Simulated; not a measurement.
**Effect of biaxial strain −0.74 %, plane normal [001], relaxed out of plane on IrO2**

Take IrO2 in the rutile structure (space group P4_2/mnm, No. 136; a = 4.488 Å, c = 3.162 Å) as the base. Axes: x, y, z lie along a, b, c of the conventional cell.

The change: compressive biaxial strain of 0.74 % in the plane normal to [001], as in epitaxy on a mismatched substrate; the out-of-plane cell vector and the atoms relax.

Computed with r2SCAN (PAW, without spin-orbit coupling), earlier PAW set. k-mesh 11×11×15 (Γ-centred); smearing 0.05 eV (Fermi–Dirac).

```tsv
quantity	base	changed	shift
volume per atom	10.61 Å³	10.50 Å³	-0.11 Å³
space group	P4_2/mnm (No. 136)	P4_2/mnm (No. 136)	–
shortest interatomic distance	1.958 Å	1.949 Å	-0.009 Å
pressure (mean of the normal stresses, compression positive)	0.0 GPa	2.5 GPa	+2.5 GPa
band gap	zero	zero	–
out-of-plane strain (rough)	–	+0.46 %	–
```

Final structure (turned so that z lies along the plane normal):

```
CELL_PARAMETERS angstrom
      4.45442     0.00000     0.00000
      0.00000     4.45442     0.00000
      0.00000     0.00000     3.17639
ATOMIC_POSITIONS crystal
  Ir 0.00000 0.00000 0.00000
  Ir 0.50000 0.50000 0.50000
  O  0.30941 0.30941 0.00000
  O  0.80941 0.19059 0.50000
  O  0.19059 0.80941 0.50000
  O  0.69059 0.69059 0.00000
```

Cost of the whole job for the changed cell (relaxation, final SCF and bands): about 5 core-minutes (a rough figure).

Without a gap, meshes like the base's 11×11×15 leave anisotropic stresses uncertain by several tenths of a GPa, and small strain energies with them. Stability against distortions was not tested. No Hubbard U is applied, and correlation can decide whether such a compound is a metal. The final runs are not spin-polarised.
